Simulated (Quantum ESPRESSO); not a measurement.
Input and output of a zone-centre phonon calculation for Hg (I4_1/amd, 2 atoms in the cell) (Quantum ESPRESSO).

Computed with LDA (PZ), GBRV 1.5 ultrasoft (LDA) pseudopotentials (plane waves; Quantum ESPRESSO 7.5).

```xyz
2
Lattice="2.9151 -2.9151 1.5647 2.9151 2.9151 1.5647 -2.9151 -2.9151 1.5647" Properties=species:S:1:pos:R:3 pbc="T T T"
Hg    -2.9151     0.0000     0.7823
Hg     0.0000     0.0000     0.0000
```

Reference input (self-consistent single point, DFT, LDA (PZ), plane waves, GBRV 1.5 ultrasoft (LDA) pseudopotentials): ecutwfc = 40 Ry; ecutrho = 200 Ry; occupations = smearing; smearing = gaussian; degauss = 0.0073499 Ry; potentials = {Hg: hg_lda_v1.uspp.F.UPF}; K_POINTS = automatic 7 7 7 0 0 0; conv_thr = 1e-10 Ry; mixing_beta = 0.7. This run's input differs from it in these lines:

```diff
@@ -14,4 +14,4 @@
  ntyp = 1
- ecutwfc = 40
- ecutrho = 200
+ ecutwfc = 28
+ ecutrho = 140
  occupations = 'smearing'
```

Step 2 (ph.x):

```fortran
phonons at the zone centre
&inputph
 prefix = 'pwscf'
 outdir = './work'
 tr2_ph = 1.0d-14
 fildyn = 'dyn.G'
/
0.0 0.0 0.0
```

Step 3 (dynmat.x):

```fortran
&input
 fildyn = 'dyn.G'
 asr = 'simple'
/
```

Log, with long lists cut:

Output of step 1:

```
     Self-consistent Calculation

     iteration #  1     ecut=    28.00 Ry     beta= 0.70

     Threshold (ethr) on eigenvalues was too large:
     Diagonalizing with lowered threshold

     total energy              =    -215.01298627 Ry
     estimated scf accuracy    <       0.02368509 Ry

     iteration #  2     ecut=    28.00 Ry     beta= 0.70

     total energy              =    -215.01802162 Ry
     estimated scf accuracy    <       0.01391801 Ry

     iteration #  3     ecut=    28.00 Ry     beta= 0.70

     total energy              =    -215.02120654 Ry
     estimated scf accuracy    <       0.00013258 Ry

   [... 4 blocks of this kind left out ...]

     iteration #  8     ecut=    28.00 Ry     beta= 0.70

     total energy              =    -215.02122949 Ry
     estimated scf accuracy    <          3.1E-10 Ry

     iteration #  9     ecut=    28.00 Ry     beta= 0.70
     End of self-consistent calculation

     the Fermi energy is     9.2675 ev

!    total energy              =    -215.02122949 Ry
     estimated scf accuracy    <          4.3E-12 Ry
     smearing contrib. (-TS)   =      -0.00026141 Ry
     internal energy E=F+TS    =    -215.02096808 Ry

     convergence has been achieved in   9 iterations

     Forces acting on atoms (cartesian axes, Ry/au):

     atom    1 type  1   force =     0.00000000    0.00000000   -0.00000000
     atom    2 type  1   force =     0.00000000    0.00000000   -0.00000000

     Total force =     0.000000     Total SCF correction =     0.000000

          total   stress  (Ry/bohr**3)                   (kbar)     P=      -46.26
  -0.00032043   0.00000000  -0.00000000          -47.14        0.00       -0.00
   0.00000000  -0.00032043   0.00000000            0.00      -47.14        0.00
   0.00000000   0.00000000  -0.00030245            0.00        0.00      -44.49

   JOB DONE.
```

Output of step 2:

```
     Reading xml data from directory:

     ./work/pwscf.save/

     G-vector sticks info
     --------------------
     sticks:   dense  smooth     PW     G-vecs:    dense   smooth      PW
     Sum         767     611    219                10091     7153    1517

     Reading collected, re-writing distributed wavefunctions in ./work/

     Number and degeneracy of irreps per q-point
       N         xq(1)         xq(2)         xq(3)   N irreps
       1   0.000000000   0.000000000   0.000000000       4
        1   2   1   2

     Calculation of q =    0.0000000   0.0000000   0.0000000

     phonons at the zone centre

     bravais-lattice index     =            7
     lattice parameter (alat)  =      11.0175  a.u.
     unit-cell volume          =     358.9171 (a.u.)^3
   [... lines left out ...]
     Q(r) pseudized with  8 coefficients,  rinner =    2.000   2.000   2.000
                                                       2.000   2.000

     Mode symmetry, D_4h(4/mmm) point group:

     Atomic displacements:
     There are    4 irreducible representations

     Representation     1      1 modes -  To be done

     Representation     2      2 modes -  To be done

     Representation     3      1 modes -  To be done

     Representation     4      2 modes -  To be done

     Alpha used in Ewald sum =   1.3000
     Representation #   1 mode #   1

     Self-consistent Calculation

      iter #   1   av.it.:   6.3
      thresh= 1.000E-02 alpha_mix =  0.700 |ddv_scf|^2 =  1.058E-05

      iter #   2   av.it.:   9.9
      thresh= 3.253E-04 alpha_mix =  0.700 |ddv_scf|^2 =  6.171E-07

   [... 3 blocks of this kind left out ...]

      iter #   6   av.it.:  10.1
      thresh= 1.277E-08 alpha_mix =  0.700 |ddv_scf|^2 =  4.309E-16
     End of self-consistent calculation

     Convergence has been achieved

     Representation #   2 modes #   2   3

   [... 2 blocks of this kind left out ...]

     Self-consistent Calculation

      iter #   1   av.it.:   6.7
      thresh= 1.000E-02 alpha_mix =  0.700 |ddv_scf|^2 =  2.939E-06

      iter #   2   av.it.:  11.2
      thresh= 1.714E-04 alpha_mix =  0.700 |ddv_scf|^2 =  2.123E-07

   [... 2 blocks of this kind left out ...]

      iter #   5   av.it.:  10.8
      thresh= 9.832E-08 alpha_mix =  0.700 |ddv_scf|^2 =  3.933E-15

     End of self-consistent calculation

     Convergence has been achieved

     Number of q in the star =    1
     List of q in the star:
          1   0.000000000   0.000000000   0.000000000

     Diagonalizing the dynamical matrix

     q = (    0.000000000   0.000000000   0.000000000 )

   [... lines left out ...]
     freq (    5) =       1.990659 [THz] =      66.401228 [cm-1]
     freq (    6) =       1.990659 [THz] =      66.401228 [cm-1]
 **************************************************************************

     Mode symmetry, D_4h(4/mmm) point group:

     freq (   1-   1) =         -4.4  [cm-1]   --> A_2u X_4' M_4'  I
     freq (   2-   3) =         -3.6  [cm-1]   --> E_u  X_5' M_5'  I
     freq (   4-   4) =         11.5  [cm-1]   --> B_1g X_2  M_2   R
     freq (   5-   6) =         66.4  [cm-1]   --> E_g  X_5  M_5   R
   JOB DONE.
```

Output of step 3:

```
     diagonalizing the dynamical matrix ...

 q =      0.00000000     0.00000000     0.00000000
 **************************************************************************
     freq (    1) =      -0.000000 [THz] =      -0.000001 [cm-1]
 (  0.500000   0.000000     0.500000   0.000000     0.000000   0.000000   )
 (  0.500000   0.000000     0.500000   0.000000     0.000000   0.000000   )
     freq (    2) =      -0.000000 [THz] =      -0.000000 [cm-1]
 (  0.000000   0.000000     0.000000   0.000000     0.707107   0.000000   )
 (  0.000000   0.000000     0.000000   0.000000     0.707107   0.000000   )
     freq (    3) =       0.000000 [THz] =       0.000001 [cm-1]
 ( -0.500000   0.000000     0.500000  -0.000000     0.000000   0.000000   )
 ( -0.500000   0.000000     0.500000  -0.000000     0.000000   0.000000   )
     freq (    4) =       0.368989 [THz] =      12.308145 [cm-1]
 (  0.000000   0.000000     0.000000   0.000000    -0.707107   0.000000   )
 (  0.000000   0.000000     0.000000   0.000000     0.707107   0.000000   )
     freq (    5) =       1.993551
     Polarizability (A^3 units)
     multiply by 1.000000 for Clausius-Mossotti correction
         0.000000    0.000000    0.000000
         0.000000    0.000000    0.000000
         0.000000    0.000000    0.000000

     IR activities are in (D/A)^2/amu units

# mode   [cm-1]    [THz]      IR
    1     -0.00   -0.0000    0.0000
    2     -0.00   -0.0000    0.0000
    3      0.00    0.0000    0.0000
    4     12.31    0.3690    0.0000
    5     66.50    1.9936    0.0000
    6     66.50    1.9936    0.0000

   JOB DONE.
```

The run converged in 9 iterations. 

Summary of the result:
- Free energy E − TS: -2925.5129 eV
- Fermi level (on the code's own zero): 9.27 eV
- Pressure: -4.63 GPa
- Zone-centre frequencies (cm⁻¹; negative means imaginary): 0, 0, 0, 12, 66, 66

The starting cell comes from a database of computed structures (which also holds hypothetical and non-ambient phases and stackings), without a prior relaxation at this level. Its lattice was rescaled by up to half a per cent.
